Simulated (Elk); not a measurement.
Worked example: self-consistent single point of BeO (P6_3mc, 4 atoms in the cell) in Elk.

Level of theory: Elk 10.2.4 with PBE, all-electron FP-LAPW, Elk's shipped species files, APW+lo basis with extra local orbitals.

The change in words: lattice scaled by 0.98. Reference geometry:
```
BeO
1.0
    2.66734     0.00000     0.00000
   -1.33367     2.30998     0.00000
    0.00000     0.00000     4.33226
Be O
2 2
Direct
  0.33333   0.66667   0.00016
  0.66667   0.33333   0.50016
  0.33333   0.66667   0.37734
  0.66667   0.33333   0.87734
```

Reference input (self-consistent single point, DFT, PBE, all-electron FP-LAPW, Elk's shipped species files, APW+lo basis with extra local orbitals): xctype = 20; rgkmax = 7.5; stype = 0; swidth = 0.0001 Ha; ngridk = 7 7 4; gmaxvr = 14 1/bohr; nxlo = 2; lorbcnd = true; lmaxi = 2. This run's input differs from it in these lines:

```diff
@@ -28,5 +28,5 @@
 avec
-    5.0405368458    0.0000003718    0.0000000000
-   -2.5202687449    4.3652327713    0.0000000000
-    0.0000000000    0.0000000000    8.1867849007
+    4.9397254705    0.0000008804    0.0000000000
+   -2.4698634976    4.2779273050    0.0000000000
+    0.0000000000    0.0000000000    8.0230495806
```

Log, with long lists cut:

```
│ Self-consistent loop started │
│ Loop number : 1 │
 total energy                :     -186.778541435
│ Loop number : 2 │
 total energy                :     -186.662819158
RMS change in Kohn-Sham potential (target) :    8.310343693     (  0.1000000000E-05)
Absolute change in total energy (target)   :   0.1157222774     (  0.1000000000E-03)
│ Loop number : 3 │
 total energy                :     -184.901997998
RMS change in Kohn-Sham potential (target) :    6.133986876     (  0.1000000000E-05)
Absolute change in total energy (target)   :    1.789751729     (  0.1000000000E-03)
│ Loop number : 4 │
   [... lines left out ...]
Absolute change in total energy (target)   :   0.6005071777E-03 (  0.1000000000E-03)
│ Loop number : 13 │
 total energy                :     -180.367614952
RMS change in Kohn-Sham potential (target) :   0.3024941380E-05 (  0.1000000000E-05)
Absolute change in total energy (target)   :   0.1516618881E-03 (  0.1000000000E-03)
│ Loop number : 14 │
 total energy                :     -180.367613786
RMS change in Kohn-Sham potential (target) :   0.3131661452E-06 (  0.1000000000E-05)
Absolute change in total energy (target)   :   0.3908184652E-04 (  0.1000000000E-03)
Convergence targets achieved

│ Loop number : 15 │

Energies :
 Fermi                       :     0.199575953598
 total energy                :     -180.367613242

Density of states at Fermi energy :   0.8182865526E-05
 (states/Hartree/unit cell)

Estimated indirect band gap :   0.3188625961
 from k-point      1 to k-point      1
Estimated direct band gap   :   0.3188625961
 at k-point      1

Charges :
 core                        :    8.000000000
 valence                     :    16.00000000
 interstitial                :    4.754150821
 muffin-tins (core leakage)
  species :    1 (Be)
   atom    1                 :    2.611568212     (  0.6010679862E-02)
   atom    2                 :    2.611568212     (  0.6010679862E-02)
  species :    2 (O)
   atom    1                 :    7.011356378     (  0.4472360660E-06)
   atom    2                 :    7.011356378     (  0.4472360660E-06)
 total in muffin-tins        :    19.24584918
 total calculated charge     :    23.98996144
 total charge                :    24.00000000
 error                       :   0.1003856257E-01

│ Self-consistent loop stopped │
```

The run converged in 15 iterations. The count includes the last loop, which Elk runs after its targets are met. Against the reference run the gap on the mesh goes from 8.016 to 8.677 eV.

The starting cell comes from a database of computed structures (which also holds hypothetical and non-ambient phases and stackings), without a prior relaxation at this level. Its lattice was rescaled by a random factor within 2.5 % of one. For this run, on top of that: lattice scaled by 0.98. Values depend on the basis (sphere radii, cutoffs, local orbitals), which need not be converged.

Cost on one core of a shared machine: roughly 80 s.
